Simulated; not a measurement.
Consider SiC (space group P6_3mc, No. 186; a = 3.0776 Å, c = 10.0763 Å).

The values are results of Kohn–Sham DFT with the r2SCAN functional, run with PAW and 500 eV plane waves, no SOC, not measurements.

For the base:

| Property | Result |
|---|---|
| Lattice parameter a | 3.078 Å |
| c/a ratio | 3.274 |

It is then changed as follows: full substitution Si → Mg; the structure is relaxed again.

Tabulated Pauling electronegativity and covalent radius: Si 1.90, 1.11 Å; Mg 1.31, 1.41 Å.

Question: Estimate the effect on the lattice parameter a and c/a ratio.

Answer: The lattice parameter a increases by 0.627 Å, from 3.078 Å to 3.705 Å; the c/a ratio decreases by 0.875 (3.274 → 2.399).

No phonon test of stability was made. As relaxed here, MgC is a hypothetical phase, not in the database extracts checked. The final runs are not spin-polarised. MgC changed shape or symmetry markedly on relaxing and may have left the parent's structure type.
